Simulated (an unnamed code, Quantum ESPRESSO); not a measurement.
A Quantum ESPRESSO input for a self-consistent single point of Tc3Ir (P6_3/mmc, 8 atoms in the cell) (DFT, PBEsol, plane waves, GBRV 1.5 ultrasoft (PBESOL) pseudopotentials):

```fortran
&control
  calculation = 'scf'
  prefix = 'Tc3Ir'
  outdir = './tmp'
  pseudo_dir = './'
  verbosity = 'high'
  tprnfor = .true.
  tstress = .true.
/
&system
  ibrav = 0
  nat = 8
  ntyp = 2
  ecutwfc = 40
  ecutrho = 320
  occupations = 'smearing'
  smearing = 'fermi-dirac'
  degauss = 0.0036749
/
&electrons
  conv_thr = 1e-10
/
ATOMIC_SPECIES
Tc    97.9072  tc_pbesol_v1.uspp.F.UPF
Ir   192.2170  ir_pbesol_v1.2.uspp.F.UPF
ATOMIC_POSITIONS crystal
Tc    0.83969000    0.16031000    0.75000000
Tc    0.16031000    0.83969000    0.25000000
Tc    0.67938000    0.83969000    0.25000000
Tc    0.32062000    0.16031000    0.75000000
Tc    0.83969000    0.67938000    0.75000000
Tc    0.16031000    0.32062000    0.25000000
Ir    0.66666667    0.33333333    0.25000000
Ir    0.33333333    0.66666667    0.75000000
K_POINTS automatic
5 5 5  0 0 0
CELL_PARAMETERS angstrom
   5.38581522     0.00000000     0.00000000
  -2.69290761     4.66425281     0.00000000
   0.00000000     0.00000000     4.25517000
```

**Question.** Translate this input to the unnamed code.

**Answer.** This is the input that was run; spellings and numerical settings could be chosen otherwise.

Unnamed-code input:
```yaml
crystal:
  lattice:
    - [5.385815, 0.000000, 0.000000]
    - [-2.692908, 4.664253, 0.000000]
    - [0.000000, 0.000000, 4.255170]
  atoms:
    - { symbol: Tc, position: [0.839690, 0.160310, 0.750000] }
    - { symbol: Tc, position: [0.160310, 0.839690, 0.250000] }
    - { symbol: Tc, position: [0.679380, 0.839690, 0.250000] }
    - { symbol: Tc, position: [0.320620, 0.160310, 0.750000] }
    - { symbol: Tc, position: [0.839690, 0.679380, 0.750000] }
    - { symbol: Tc, position: [0.160310, 0.320620, 0.250000] }
    - { symbol: Ir, position: [0.666667, 0.333333, 0.250000] }
    - { symbol: Ir, position: [0.333333, 0.666667, 0.750000] }
basis:
  ecutwfc: 36.7 Ry
kpoints:
  mp_grid:
    grid: [5, 5, 5]
hamiltonian:
  xc: pbesol
  pseudopotentials:
    paw: { folder: ./paw }
    kind: paw
scf:
  occupations:
    method: fermi_dirac
    width: 0.0037 Ry
output:
  forces: true
  eigenvalues: true
  stress: true
```

Basis settings and potentials, where a program has them, do not carry over. This input uses DFT, PBEsol, plane waves, PAW files. The width in Ry is rounded to four decimals.

The starting cell comes from a database of computed structures (which also holds hypothetical and non-ambient phases and stackings), without a prior relaxation at this level. For this run, on top of that: lattice scaled by 0.98.
